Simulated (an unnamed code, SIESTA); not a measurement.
An unnamed-code input for a self-consistent single point of RbRuF6 (R-3m, 8 atoms in the cell) (DFT, LDA (PW92)+U, plane waves, PAW files made with PBE):

Unnamed-code input:
```yaml
crystal:
  lattice:
    - [3.788296, 2.187174, 2.481838]
    - [-3.788296, 2.187174, 2.481838]
    - [0.000000, -4.374348, 2.481838]
  atoms:
    - { symbol: Rb, position: [0.500000, 0.500000, 0.500000] }
    - { symbol: Ru, position: [0.000000, 0.000000, 0.000000], spin: 2.0 }
    - { symbol: F, position: [0.259925, 0.259925, 0.918800] }
    - { symbol: F, position: [0.740075, 0.740075, 0.081200] }
    - { symbol: F, position: [0.918800, 0.259925, 0.259925] }
    - { symbol: F, position: [0.081200, 0.740075, 0.740075] }
    - { symbol: F, position: [0.259925, 0.918800, 0.259925] }
    - { symbol: F, position: [0.740075, 0.081200, 0.740075] }
basis:
  ecutwfc: 420.0 eV
kpoints:
  mp_grid: { grid: [3, 3, 3] }
hamiltonian:
  xc: lda
  pseudopotentials: { paw: { folder: ./paw }, kind: paw }
  hubbard:
    sites:
      - { species: Ru, l: d, u_eff: 3.0 }
    projectors: ortho-atomic
magnetization:
  spin_polarized: true
scf:
  occupations: { method: fermi_dirac, width: 0.05 eV }
output:
  forces: true
  eigenvalues: true
  stress: true
```

### Question
Give the SIESTA input for the same structure, mesh, smearing and functional.

### Answer
One input that does it (others would too):

```
# files in the folder: Rb.psml Ru.psml F.psml (PseudoDojo LDA standard)
SystemName  RbRuF6
SystemLabel RbRuF6

NumberOfAtoms                8
NumberOfSpecies              3
%block ChemicalSpeciesLabel
  1 37 Rb
  2 44 Ru
  3 9 F
%endblock ChemicalSpeciesLabel
LatticeConstant              1.0 Ang
%block LatticeVectors
     3.788296000    2.187174000    2.481838000
    -3.788296000    2.187174000    2.481838000
     0.000000000   -4.374348000    2.481838000
%endblock LatticeVectors
AtomicCoordinatesFormat      Ang
%block AtomicCoordinatesAndAtomicSpecies
     0.000000000    0.000000000    3.722757000  1
     0.000000000    0.000000000    0.000000000  2
    -0.000000000   -2.882148539    3.570496239  3
     0.000000000    2.882148539    3.875017761  3
     2.496013527    1.441074269    3.570496239  3
    -2.496013527   -1.441074269    3.875017761  3
    -2.496013527    1.441074269    3.570496239  3
     2.496013527   -1.441074269    3.875017761  3
%endblock AtomicCoordinatesAndAtomicSpecies

XC.functional                LDA
XC.authors                   PW92
PAO.BasisSize                DZP
PAO.EnergyShift              0.01 Ry
MeshCutoff                   350 Ry
%block kgrid.MonkhorstPack
    3   0   0  0.0
    0   3   0  0.0
    0   0   3  0.0
%endblock kgrid.MonkhorstPack
OccupationFunction           FD
ElectronicTemperature        50.0 meV
Spin                         polarized
%block DM.InitSpin
  1 +0.00
  2 +2.00
  3 +0.00
  4 +0.00
  5 +0.00
  6 +0.00
  7 +0.00
  8 +0.00
%endblock DM.InitSpin
DFTU.ProjectorGenerationMethod 2
DFTU.CutoffNorm              0.9
DFTU.FirstIteration          true
%block DFTU.proj
  Ru 1
  n=4 2
  3.00 0.00
  0.00 0.00
%endblock DFTU.proj

MaxSCFIterations             150
SCF.Mixer.Method             Pulay
SCF.Mixer.Weight             0.1
SCF.Mixer.History            6
SCF.DM.Tolerance             1.0E-05
Diag.ParallelOverK           true
WriteForces                  true
Charge.Mulliken              end
```

Basis settings and potentials, where a program has them, do not carry over. This input uses DFT, LDA PW92+U, numerical atomic orbitals DZP, PseudoDojo LDA standard norm-conserving potentials (rewritten from UPF to PSML). Both inputs use the PW92 parametrisation of LDA, but the projectors of the +U term differ between the programs, so the same U of 3.0 eV need not act equally strongly.

The starting cell comes from a database of computed structures (which also holds hypothetical and non-ambient phases and stackings), without a prior relaxation at this level. Its lattice was rescaled by a random factor within 2.5 % of one.
